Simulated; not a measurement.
Consider this model of molten Ru₂₄Al₂₄. The frame is taken from the liquid, at a set temperature of 3000 K (mean kinetic temperature of the stretch 3189 K), run with the CHGNet potential and a short-range wall. The volume is set by the preparation, not predicted. It is a model cell: composition and starting density were chosen by hand, and all elements were melted together. Levels lie close to the Fermi energy in this frame, and no moments were tried. The stretch lasted under a few ps.

```
AlRu
1.0
    9.04166     0.00000     0.00000
    0.00000     9.04166     0.00000
    0.00000     0.00000     9.04166
Ru Al
24 24
Direct
  0.30454   0.52537   0.20720
  0.51930   0.80775   0.57097
  0.87289   0.81620   0.99655
  0.32765   0.71377   0.76406
  0.50149   0.62187   0.32035
  0.66383   0.83502   0.17789
  0.19974   0.02239   0.38569
  0.55310   0.09320   0.11819
  0.86689   0.48488   0.57042
  0.98502   0.86066   0.72778
  0.63484   0.07123   0.42492
  0.15557   0.26761   0.49224
  0.60600   0.68817   0.84981
  0.59583   0.54899   0.58753
  0.61024   0.52548   0.08894
  0.38037   0.33155   0.70454
  0.21494   0.79923   0.49911
  0.44113   0.02710   0.74966
  0.10417   0.22758   0.15683
  0.72305   0.96566   0.65509
  0.89605   0.18865   0.75404
  0.57617   0.30998   0.87141
  0.09155   0.58680   0.74442
  0.75154   0.52120   0.32445
  0.18497   0.02984   0.67590
  0.15739   0.75982   0.27029
  0.78606   0.75954   0.46549
  0.69135   0.27467   0.60630
  0.75868   0.49487   0.86887
  0.44978   0.89331   0.00539
  0.21824   0.98976   0.13218
  0.38798   0.50204   0.94103
  0.79913   0.23846   0.02664
  0.71105   0.00884   0.88418
  0.12741   0.30987   0.77855
  0.34449   0.18967   0.96874
  0.38089   0.15906   0.49769
  0.01449   0.03932   0.92666
  0.90553   0.68365   0.20367
  0.12851   0.74958   0.96887
  0.31242   0.51638   0.49775
  0.88912   0.02669   0.20128
  0.45198   0.88730   0.30244
  0.92224   0.08250   0.47401
  0.98219   0.42556   0.32704
  0.34093   0.22362   0.24625
  0.09554   0.45322   0.99894
  0.58769   0.33805   0.26074
```

Computed with PBE, scalar-relativistic without spin-orbit coupling (plane waves to 420 eV, PAW). Sampling: one k-point at (1/4, 1/4, 1/4); Fermi-Dirac width 0.1 eV; no spin polarisation. One k-point is coarse where levels lie close to the Fermi energy, as here: forces can move by some tenths of an eV/Å on a denser mesh.

**Question.** What static pressure (without the ions' kinetic part) does the frame have on this sampling and cutoff?

**Answer.** 9.18 GPa

**Question.** List the forces that the calculation returns.

**Answer.** 
```
atom     Fx     Fy     Fz
----  -----  -----  -----
Ru1   -2.25  -2.03  -0.98
Ru2   -1.26  -0.32  -0.61
Ru3   -0.80  -0.34  -1.70
Ru4    0.89   0.78  -0.69
Ru5   -0.19   2.77   2.07
Ru6    1.66  -1.63  -0.29
Ru7   -2.55  -0.42  -1.18
Ru8    1.45   2.20   0.14
Ru9    1.99  -0.13   2.21
Ru10  -0.50  -0.13  -1.57
Ru11   0.33  -0.16  -1.86
Ru12  -2.76   2.73   0.29
Ru13  -1.06   3.46  -0.23
Ru14  -0.91  -0.37   0.76
Ru15   0.54   1.53  -1.86
Ru16  -0.87   0.69  -0.25
Ru17   1.16  -1.72   4.77
Ru18   1.11   0.10   0.72
Ru19  -2.72   0.24  -1.91
Ru20   1.26  -1.84  -3.89
Ru21  -0.29   0.84  -0.11
Ru22   1.44  -1.83   0.50
Ru23  -0.72  -1.24  -0.55
Ru24   0.05   1.19   1.73
Al25  -0.47   0.19   0.08
Al26   0.12  -1.75  -2.35
Al27  -0.01   0.51   0.84
Al28  -1.28  -0.22  -0.67
Al29   3.87  -0.74  -1.64
Al30  -0.85  -2.82  -2.56
Al31  -0.14  -0.31  -1.35
Al32  -0.59   0.93  -0.68
Al33   0.67   1.35   0.79
Al34  -1.24   0.82   4.48
Al35  -0.23  -0.20  -1.34
Al36  -0.68   0.28  -1.23
Al37   4.46  -0.70   2.45
Al38   0.79   0.44   1.46
Al39   0.26  -0.80   0.05
Al40   1.35   0.09  -0.04
Al41  -0.65  -0.20   0.95
Al42  -0.49  -0.44  -0.05
Al43  -2.25   1.49   1.87
Al44   0.39   0.42   1.34
Al45   2.85  -1.59  -0.48
Al46   0.18   1.09  -0.03
Al47  -0.71   0.97   1.56
Al48  -0.34  -3.20   1.04
```
(forces in eV/Å)
